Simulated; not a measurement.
# A computed series for CdI2: response to strain

Consider CdI2 in the CdI2 type structure (space group P-3m1, No. 164; a = 4.242 Å, c = 6.825 Å; layered, stacked along the Cartesian z axis). Axes: x lies along a and z along c of the hexagonal cell.

Strains are applied to the cell and any free atomic positions relax; under biaxial strain the out-of-plane vector relaxes too; under stress the whole cell relaxes.

All numbers come from PBE-D3(BJ), PAW, 420 eV (no spin-orbit coupling), earlier PAW set.

Notes on the quantities. pressure: mean of the normal stresses, compression positive.

| change | band gap | shortest interatomic distance | gap character | pressure |
|---|---|---|---|---|
| base | 2.30 eV | 2.999 Å | indirect, k = (0, 0.111, -0.200) in the run's primitive reciprocal basis → k = (0, 0.444, 0.400) in the run's primitive reciprocal basis | 0.00 GPa |
| biaxial strain −2.12 %, plane normal [001], relaxed out of plane | 2.17 eV | 2.980 Å | indirect, A → k = (0, 0.444, -0.400) in the run's primitive reciprocal basis | 0.78 GPa |
| biaxial strain −0.58 %, plane normal [001], relaxed out of plane | 2.26 eV | 2.993 Å | indirect, k = (0, 0.111, 0.200) in the run's primitive reciprocal basis → k = (0, 0.444, -0.400) in the run's primitive reciprocal basis | 0.21 GPa |
| biaxial strain −0.57 %, plane normal [001], relaxed out of plane | 2.27 eV | 2.993 Å | indirect, k = (0, 0.111, 0.200) in the run's primitive reciprocal basis → k = (0, 0.444, -0.400) in the run's primitive reciprocal basis | 0.20 GPa |
| uniaxial strain ε_xx = −1.76 % | 2.19 eV | 2.981 Å | indirect, k = (0, 0.111, -0.200) in the run's primitive reciprocal basis → k = (0.444, 0, -0.400) in the run's primitive reciprocal basis | 0.41 GPa |
| uniaxial strain ε_xx = −0.86 % | 2.25 eV | 2.990 Å | indirect, k = (0, 0.111, -0.200) in the run's primitive reciprocal basis → k = (0.444, 0, -0.400) in the run's primitive reciprocal basis | 0.19 GPa |
| uniaxial strain ε_yy = +5.33 % | 2.24 eV | 2.998 Å | indirect, Γ–M₂ (33 % along) → Γ | -0.97 GPa |
| uniaxial strain ε_zz = +2.33 % | 2.30 eV | 3.004 Å | indirect, k = (0, 0.111, -0.200) in the run's primitive reciprocal basis → k = (0, 0.444, 0.400) in the run's primitive reciprocal basis | -0.26 GPa |
| uniaxial stress, 0.5 GPa tension along x | 2.27 eV | 2.984 Å | indirect, L₂–Γ (67 % along) → k = (0, 0.444, 0.400) in the run's primitive reciprocal basis | – |
| uniaxial stress, 1 GPa compression along x | 2.14 eV | 2.978 Å | indirect, k = (0, 0.111, -0.200) in the run's primitive reciprocal basis → k = (0.444, 0, -0.400) in the run's primitive reciprocal basis | – |

With I present, leaving out spin-orbit coupling can change the band edges. Stability under load was not tested beyond the relaxation. k-point labels follow each cell's own Brillouin zone.
